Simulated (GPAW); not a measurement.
## GPAW run on BiSb (R3m, 2 atoms in the cell): self-consistent single point

Computed with GPAW 25.7.0 with LDA (Perdew-Wang 92), LCAO dzp, GPAW PAW datasets LDA (gpaw-data 1.0.1).

Input:

```python
from ase import Atoms
from gpaw import GPAW, FermiDirac

atoms = Atoms(['Sb', 'Bi'],
              cell=[[2.215164, 1.278925, 3.955274],
                    [-2.215164, 1.278925, 3.955274],
                    [0.000000, -2.557850, 3.955274]],
              positions=[[-0.000000, 0.000000, 9.113272],
                         [-0.000000, 0.000000, 2.752396]],
              pbc=True)

calc = GPAW(mode='lcao',
            h=0.2,
            basis='dzp',
            xc='LDA',
            kpts=(3, 3, 3),
            occupations=FermiDirac(0.1),
            convergence={'density': 1e-05, 'energy': 1e-05},
            symmetry={'symmorphic': False, 'tolerance': 0.0005},
            maxiter=100)

atoms.calc = calc

energy = atoms.get_potential_energy()
print('Energy (eV):', round(energy, 6))
forces = atoms.get_forces()
print('Forces (eV/Ang):')
print(forces.round(5))
```

The program printed (abridged):

```
Input parameters:
  basis: dzp
  convergence: {density: 1e-05,
                energy: 1e-05}
  h: 0.2
  kpts: [3 3 3]
  maxiter: 100
  mode: lcao
  occupations: {fixmagmom: False,
                name: fermi-dirac,
                width: 0.1}
  symmetry: {symmorphic: False,
             tolerance: 0.0005}

species:
  Sb:
    name: Antimony
    Z: 51.0
    valence: 15
    core: 36
    charge: 0.0
    file: Sb.LDA.gz

    # LCAO basis set for Sb:
    #   Name: dzp
    #   File: Sb.dzp.basis.gz
    #   Number of radial functions: 7
    #   Number of spherical harmonics: 23
    #     l=0, rc=6.6250 Bohr: 5s-sz confined orbital
    #     l=1, rc=8.6719 Bohr: 5p-sz confined orbital
    #     l=2, rc=3.7656 Bohr: 4d-sz confined orbital
    #     l=0, rc=3.8125 Bohr: 5s-dz split-valence wave
    #     l=1, rc=5.1094 Bohr: 5p-dz split-valence wave
    #     l=2, rc=2.4844 Bohr: 4d-dz split-valence wave
    #     l=2, rc=8.6719 Bohr: d-type Gaussian polarization
    #   Number of RI-basis functions 0

  Bi:
    name: Bismuth
    Z: 83.0
    valence: 15
    core: 68
    charge: 0.0
    file: Bi.LDA.gz

    # LCAO basis set for Bi:
    #   Name: dzp
    #   File: Bi.dzp.basis.gz
    #   Number of radial functions: 7
    #   Number of spherical harmonics: 23
    #     l=0, rc=6.4219 Bohr: 6s-sz confined orbital
    #     l=1, rc=8.9531 Bohr: 6p-sz confined orbital
    #     l=2, rc=4.2344 Bohr: 5d-sz confined orbital
    #     l=0, rc=3.6406 Bohr: 6s-dz split-valence wave
    #     l=1, rc=5.3281 Bohr: 6p-dz split-valence wave
    #     l=2, rc=2.7812 Bohr: 5d-dz split-valence wave
    #     l=2, rc=8.9531 Bohr: d-type Gaussian polarization
    #   Number of RI-basis functions 0

Reference energy: -760670.783981  # eV

Spin-paired calculation

Convergence criteria:
 Maximum [total energy] change in last 3 cyles: 1e-05 eV / valence electron
 Maximum integral of absolute [dens]ity change: 1e-05 electrons / valence electron
 Maximum integral of absolute [eigenst]ate change: 4e-08 eV^2 / valence electron
 Maximum number of scf [iter]ations: 100

Symmetries present (total): 6
Symmetries with fractional translations: 0
27 k-points: 3 x 3 x 3 Monkhorst-Pack grid
6 k-points in the irreducible part of the Brillouin zone
       k-points in crystal coordinates                weights
   0:     0.00000000    0.00000000    0.00000000          1/27
   1:     0.33333333    0.00000000   -0.33333333          6/27
   2:     0.33333333    0.00000000    0.00000000          6/27
   3:     0.33333333    0.33333333   -0.33333333          6/27
   4:     0.33333333    0.33333333    0.00000000          6/27
   5:     0.33333333    0.33333333    0.33333333          2/27

Wave functions: LCAO
  Diagonalizer: Serial LAPACK
  Atomic Correction: dense with blas
  Data-type: complex

Occupation numbers: Fermi-Dirac:
  width: 0.1000  # eV

Eigensolver
   LCAO using direct dense diagonalizer

Densities:
  Coarse grid: 20*20*20 grid
  Fine grid: 40*40*40 grid
  Total Charge: 0.000000

Density mixing:
  Method: separate
  Backend: pulay
  Linear mixing parameter: 0.05
  old densities: 5
  Damping of long wavelength oscillations: 50

Hamiltonian:
  XC and Coulomb potentials evaluated on a 40*40*40 grid
  Interpolation: tri-quintic (5. degree polynomial)
  Poisson solver: FastPoissonSolver using
    Stencil: 12*3+1=37 point O(h^6) finite-difference Laplacian
    FFT axes: [np.int64(0), np.int64(1), np.int64(2)]
    FST axes: []

Number of atoms: 2
Number of atomic orbitals: 46
Number of bands in calculation: 18
Number of valence electrons: 30
Bands to converge: occupied

Density initialized from atomic densities

       Sb

       Bi

Atomic positions and initial magnetic moments

Positions:
   0 Sb    -0.000000    0.000000    9.113272    ( 0.0000,  0.0000,  0.0000)
   1 Bi    -0.000000    0.000000    2.752396    ( 0.0000,  0.0000,  0.0000)

Unit cell:
           periodic     x           y           z      points  spacing
  1. axis:    yes    2.215164    1.278925    3.955274    20     0.1825
  2. axis:    yes   -2.215164    1.278925    3.955274    20     0.1825
  3. axis:    yes    0.000000   -2.557850    3.955274    20     0.1825

  Lengths:   4.710286   4.710286   4.710285
  Angles:   56.105227  56.105227  56.105243

Effective grid spacing dv^(1/3) = 0.2033

     iter     time        total  log10-change:
                         energy   eigst   dens
iter:   1 --:--:--    -9.162534        c
iter:   2 --:--:--    -9.154211        c -1.73
iter:   3 --:--:--    -9.115023        c -1.75
iter:   4 --:--:--    -9.107893        c -2.23
iter:   5 --:--:--    -9.108015        c -2.76
iter:   6 --:--:--    -9.106652        c -2.88
iter:   7 --:--:--    -9.106612        c -3.65
iter:   8 --:--:--    -9.106601c       c -3.75
iter:   9 --:--:--    -9.106601c       c -4.59
iter:  10 --:--:--    -9.106601c       c -4.62
iter:  11 --:--:--    -9.106601c       c -5.08c

Converged after 11 iterations.

Dipole moment: (-0.000000, 0.000000, 1.044237) |e|*Ang

Energy contributions relative to reference atoms: (reference = -760670.783981)

Kinetic:        +13.743227
Potential:      -14.081385
External:        +0.000000
XC:              -8.894217
Entropy (-ST):   -0.000529
Local:           +0.126040
SIC:             +0.000000
--------------------------
Free energy:     -9.106865
Extrapolated:    -9.106601

Showing only first 2 kpts
 Kpt  Band  Eigenvalues  Occupancy
  0    13      4.50611    1.99999
  0    14      4.50611    1.99999
  0    15      8.15727    0.00000
  0    16      8.74108    0.00000

  1    13      3.44290    2.00000
  1    14      3.51401    2.00000
  1    15      8.03489    0.00000
  1    16      8.27215    0.00000

Fermi level: 5.73479

Gap: 1.491 eV
Transition (v -> c):
  (s=0, k=2, n=14, [0.33, 0.00, 0.00]) -> (s=0, k=2, n=15, [0.33, 0.00, 0.00])
No difference between direct/indirect transitions
Energy (eV): -9.106601

Forces in eV/Ang:
  0 Sb    0.00000    0.00000    0.06728
  1 Bi    0.00000    0.00000   -0.07522
```

The run converged in 11 iterations.

The starting cell comes from a database of computed structures (which also holds hypothetical and non-ambient phases and stackings), without a prior relaxation at this level. Its lattice was rescaled by up to half a per cent. Spin-orbit coupling is off. The printed gap of 1.491 eV is only the gap among the sampled k-points, not that of the crystal: the 3 x 3 x 3 mesh misses the zone-boundary points L and T, near which the band edges of Bi-Sb crystals lie. Such crystals are semimetals or have very small gaps. Values carry the incompleteness of an atom-centred basis.
